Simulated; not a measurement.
Take Al in the fcc (Cu type) structure (space group Fm-3m, No. 225; a = 4.015 Å; relaxed with 0.1 eV smearing) as the base. Axes: x, y, z lie along the cube axes.

The values are results of PBEsol/PAW, without spin-orbit coupling, not measurements.

For the base:

```
Property                         Value
-----------------------------  -------
Pressure                       0.0 GPa
Shortest interatomic distance  2.839 Å
```

Perturbation: the cell is stretched by 2.00 % along z with no lateral relaxation, atoms relaxed at fixed cell.

Problem. How does this affect the energy relative to the base?

Solution. The energy rises by 2.2 meV/atom.

Problem. What does the calculation give for the pressure after the change?

Solution. The pressure (mean of the normal stresses, compression positive) goes from zero to -1.5 GPa.

Problem. Predict the new shortest interatomic distance.

Solution. The shortest interatomic distance stays 2.839 Å.

The cells carry an imposed strain or load. No phonon test of stability was made.
